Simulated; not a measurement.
Al (fcc), Σ11 (113) [1-10] symmetric tilt. One Fe atom replaces one Al atom in a bicrystal of 28 atoms (one solute to 27 Å² of one boundary, a high coverage); atoms relaxed, cell held. Energies count from the site farthest from both boundaries, which lies only 3.8 Å away; negative means that the solute is drawn to the site. The cell is neutral. k-points: Γ-centred 4×11×2 mesh; occupations: Fermi-Dirac, 0.10 eV; spin-polarised, moments started parallel. Spin-orbit coupling is left out.

Sites tried, by distance from the nearest boundary plane (Å): 0.00, 0.00, 1.35, 1.35.

**Question.** Does Fe segregate by PBE, and with what energy at each site?

**Answer.** 0.00 Å: 0.35 eV; 0.00 Å: 0.35 eV; 1.35 Å: 0.13 eV; 1.35 Å: 0.13 eV. No site tried binds it by more than 0.05 eV.
